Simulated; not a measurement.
rock-salt TiN (0 0 1) on silicon (0 0 1), 2 Sn added to 5 surface sites at each interface (film strained to the substrate, started from cuts of the bulks and a machine-learned relaxation; slabs Si60 and N48Ti48Sn4, which can lie off the formulas)

A periodic stack without vacuum, rock-salt TiN (0 0 1) on silicon (0 0 1), 2 Sn added to 5 surface sites at each interface (film strained to the substrate, started from cuts of the bulks and a machine-learned relaxation; slabs Si60 and N48Ti48Sn4, which can lie off the formulas): substrate slab Si60, film N48Ti48Sn4, surface cells [[-3, -1], [-1, -2]] and [[0, -2], [4, 2]], film strained by +1.8 and +1.8 %, outermost planes Si/Si and NTi/NTi as cut, which need not be the usual terminations and can put a slab off its formula.

The start was prepared with a machine-learned potential, and the result is one local minimum, with the in-plane cell held and forces under 0.04 eV/Å; the film can end far from its bulk form.

The numbers are results of PBE (plane waves to 420 eV, PAW), not measurements. Scalar-relativistic, without spin–orbit coupling; the runs are not spin-polarised. Its k-point mesh 3×3×1, Fermi–Dirac width 0.05 eV.

| Item | Result |
|---|---|
| interface area | 74.8 Å² |
| period | 33.14 Å |
| heights between the nearest atoms of the two slabs at the two interfaces | 0.41 and 1.39 Å |
| Si–Sn contacts across the interfaces within 1.22 times the sum of covalent radii | 10, mean 2.69 Å |
| Si–Ti contacts across the interfaces within 1.22 times the sum of covalent radii | 2, mean 3.16 Å |
| hole barrier (PBE, at the middle of a substrate layer that carries a field) | 0.09 eV |
| electron barrier (PBE, at the middle of a substrate layer that carries a field) | 0.52 eV |
| slope of the mean potential energy in the substrate | +1.5 MV/cm × e |

```xyz
160
Lattice="8.6487 -0.0002 0.0533 -0.0001 8.6486 0.0619 -1.5236 1.1065 33.1390" Properties=species:S:1:pos:R:3 pbc="T T T"
Si     7.0944     5.0547     2.5798
Si     3.5710     6.7035     2.6384
Si     5.3168     1.6523     2.6352
Si     1.8902     3.4584     2.3887
Si     0.0565     8.5383     2.5206
Si     5.0403     5.3313     1.4036
Si     1.3857     6.7461     1.7971
Si     3.9946     3.1184     1.2585
Si     0.3539     4.7756     1.0692
Si     6.8200     0.4643     1.2302
Si     7.9955     2.4248     5.3153
Si     4.5012     4.1644     5.3062
Si     6.1115     7.6743     5.3621
Si     2.6571     0.7220     5.2281
Si     0.9231     5.8922     5.3098
Si     6.3065     3.3085     3.9845
Si     2.6940     4.9922     4.0214
Si     4.3840     8.5219     3.9514
Si     1.0341     1.6434     3.7471
Si     7.8186     6.8006     3.9989
Si     7.0139     5.0259     8.0798
Si     3.5259     6.7504     8.0498
Si     5.2883     1.5769     8.0000
Si     1.8564     3.2737     8.0046
Si     0.0862     8.4761     8.0647
Si     5.2884     5.9032     6.7096
Si     1.7971     7.6304     6.6668
Si     3.5753     2.4233     6.6137
Si     0.1092     4.1521     6.6783
Si     7.0434     0.7204     6.6625
Si     7.8597     2.4317    10.7457
Si     4.3850     4.1370    10.7901
Si     6.1122     7.6134    10.7955
Si     2.7099     0.6646    10.7564
Si     0.9485     5.8353    10.7820
Si     6.1132     3.2923     9.4065
Si     2.6695     4.9845     9.4004
Si     4.4165     8.4849     9.4040
Si     0.9766     1.5486     9.3765
Si     7.8783     6.7403     9.4745
Si     6.8312     5.0331    13.5713
Si     3.5773     6.6759    13.6788
Si     5.3434     1.5295    13.5049
Si     1.7152     3.2991    13.4293
Si     0.1227     8.3485    13.3634
Si     5.2051     5.8957    12.1447
Si     1.9102     7.5094    12.1488
Si     3.5378     2.3963    12.1632
Si    -0.0468     4.1544    12.1349
Si     7.0328     0.6788    12.0794
Si     8.1060     1.1538    16.4565
Si     3.8556     3.4279    16.4253
Si     6.5245     7.9974    16.4697
Si     3.0620     1.2081    15.8106
Si     0.7511     5.6504    16.1741
Si     5.8254     3.3529    14.9603
Si     2.6112     4.8620    14.9596
Si     4.6563     8.4107    14.9918
Si     1.0124     1.4008    14.6352
Si     7.8081     6.7658    14.8800
N      0.7293     5.8577    21.5495
N      5.0451     5.8607    21.6035
N      2.8885     8.0297    21.6023
N      7.2100     8.0191    21.6021
N      0.7177     1.5373    21.5184
N      5.0513     1.5409    21.5785
N      2.8918     3.6977    21.5492
N      7.2087     3.7046    21.6414
N      2.9161     5.8715    19.4763
N      7.2064     5.8772    19.5265
N      5.0432     8.0438    19.5184
N      0.7318     8.0206    19.4739
N      2.9282     1.5541    19.4719
N      7.1944     1.5554    19.5166
N      5.0775     3.7220    19.5301
N      0.7494     3.7115    19.4544
N      0.7000     5.8319    25.7728
N      5.0225     5.8313    25.8068
N      2.8602     7.9937    25.8082
N      7.1895     7.9938    25.8303
N      0.6994     1.5075    25.7487
N      5.0266     1.5104    25.7803
N      2.8604     3.6698    25.7905
N      7.1876     3.6700    25.8126
N      2.8736     5.8468    23.7221
N      7.2004     5.8482    23.7564
N      5.0336     8.0086    23.7563
N      0.7117     8.0079    23.7039
N      2.8739     1.5235    23.6872
N      7.1970     1.5199    23.7257
N      5.0339     3.6855    23.7411
N      0.7149     3.6843    23.6955
N      0.6782     5.8045    30.0337
N      5.0025     5.7956    30.0618
N      2.8034     7.9470    30.0439
N      7.1733     7.9682    30.0845
N      0.6721     1.4662    30.0113
N      5.0420     1.4772    29.9737
N      2.7825     3.6779    30.0049
N      7.1602     3.6397    30.0697
N      2.8487     5.8185    27.9363
N      7.1746     5.8183    27.9709
N      5.0140     7.9789    27.9574
N      0.6842     7.9768    27.9305
N      2.8508     1.4903    27.9153
N      7.1769     1.4924    27.9302
N      5.0107     3.6572    27.9450
N      0.6898     3.6540    27.9054
Ti     2.8370     5.8533    21.6084
Ti     7.2660     5.8786    21.6503
Ti     5.0664     8.0334    21.6683
Ti     0.7113     8.0318    21.5584
Ti     2.8183     1.5478    21.5747
Ti     7.2620     1.5199    21.6165
Ti     5.0408     3.6931    21.6591
Ti     0.7356     3.6875    21.5765
Ti     0.7789     5.7873    19.5224
Ti     5.0374     5.8564    19.6350
Ti     3.0178     8.0860    19.6194
Ti     7.1022     7.9614    19.5336
Ti     0.6236     1.6389    19.4885
Ti     5.0959     1.5805    19.6094
Ti     3.0111     3.6844    19.4945
Ti     7.1269     3.7728    19.6261
Ti     2.8558     5.8383    25.8292
Ti     7.1930     5.8347    25.8595
Ti     5.0379     7.9871    25.8514
Ti     0.6840     7.9850    25.8280
Ti     2.8407     1.5017    25.7951
Ti     7.2095     1.5039    25.8238
Ti     5.0334     3.6756    25.8238
Ti     0.6877     3.6783    25.8066
Ti     0.7230     5.8429    23.6735
Ti     5.0254     5.8475    23.7107
Ti     2.8904     8.0070    23.6987
Ti     7.1775     7.9940    23.7288
Ti     0.7102     1.5249    23.6415
Ti     5.0366     1.5227    23.6788
Ti     2.9052     3.6861    23.6742
Ti     7.1706     3.6967    23.7180
Ti     2.8227     5.8284    29.9049
Ti     7.1690     5.8034    29.9545
Ti     5.0583     7.9582    30.0077
Ti     0.6384     7.9430    29.8930
Ti     2.8018     1.4088    29.9455
Ti     7.1764     1.4798    29.8964
Ti     5.0632     3.6746    29.9587
Ti     0.6640     3.6668    29.8756
Ti     0.6908     5.8053    27.8721
Ti     5.0072     5.8301    27.9106
Ti     2.8837     8.0139    27.9167
Ti     7.1440     7.9806    27.9266
Ti     0.7288     1.5027    27.8514
Ti     4.9748     1.4823    27.8978
Ti     2.8679     3.6154    27.9110
Ti     7.1666     3.6560    27.8988
Sn     1.3269     8.1006    17.2131
Sn    -1.0464     3.7051    16.8295
Sn     4.5566     8.2280    32.8691
Sn     3.7532     2.8018    32.4864
```
